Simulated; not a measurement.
# N_Te in zinc-blende CdTe

Calculation: PBE, PAW (plane waves to 420 eV). A supercell of 64 sites (2×2×2 repeats of a cell of 8 atoms) was used; the energies come from a 2×2×2 shifted sampling of its zone. Site at the start: the Te site. Energies of charged states are corrected for periodic images (point charge plus alignment at distant sites). Dielectric constants: PBE linear response of the host. Host gap at this level: 0.58 eV. Finite-size and sampling errors can reach tenths of an eV here. Levels are measured in PBE's own, too narrow, gap. Spin–orbit coupling is left out, which matters for these heavy elements. Each state is the lowest found from its start.

Charges with a result: +1, 0, −1. Others weren't obtained, and one of them could lie lower, also by skipping a charge.

```
charge         moment (μB)  largest move off a lattice site (Å)  image correction with alignment (eV)
------  ------------------  -----------------------------------  ------------------------------------
+1*     not spin-polarised                                 0.65                                     –
0*                quenched                                 0.65                                     –
−1      not spin-polarised                                 0.65                                  0.25
```

* At this level the carrier isn't localised at the defect: at charge +1 holes occupy the valence band; at charge 0 holes occupy the valence band. Such a state is shallow or no state of the defect, and this cell gives it no level.

Starting moments that weren't kept: charge 0 began with 1 μB and ended with 0.0.
